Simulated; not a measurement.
Gap of zincblende AlN (F-43m) by level, biaxial stress in the (111) plane

```xyz
2
Lattice="0.0000 2.1889 2.1889 2.1889 0.0000 2.1889 2.1889 2.1889 0.0000" Properties=species:S:1:pos:R:3 pbc="T T T"
Al     0.0000     0.0000     0.0000
N      1.0944     1.0944     1.0944
```

One set of cells (cell and atoms relaxed with PBEsol, then loaded; compression positive), bands by the program at 2 levels. SOC is spin-orbit coupling.

```
Level       gap at -18.00 GPa (eV)  gap unloaded (eV)  gap at 13.50 GPa (eV)
----------  ----------------------  -----------------  ---------------------
PBE+SOC                      2.959              3.317                  3.200
r2SCAN+SOC                   3.545              3.931                  3.823
```

Q: Which carries over between levels, the gap or its change?

A: Shifts from the unloaded gap: PBE+SOC -0.358 and -0.117 eV; r2SCAN+SOC -0.386 and -0.108 eV. The unloaded gaps spread over 0.614 eV and the shifts over 0.028 eV, so the levels agree better on the shift. Adding the shifts of PBE+SOC to the unloaded gap of r2SCAN+SOC gives 3.573 and 3.814 eV, against 3.545 and 3.823 eV computed.

 Gaps are resolved to about 0.01 eV; the mean electron masses of the levels agree within half at each load. Every relaxation keeps the zincblende phase, so a transition, a distortion that breaks the symmetry or fracture can't show.

AlN (F-43m) is not the form stable at room temperature and pressure; it is a metastable, high-pressure, high- or low-temperature or hypothetical form.
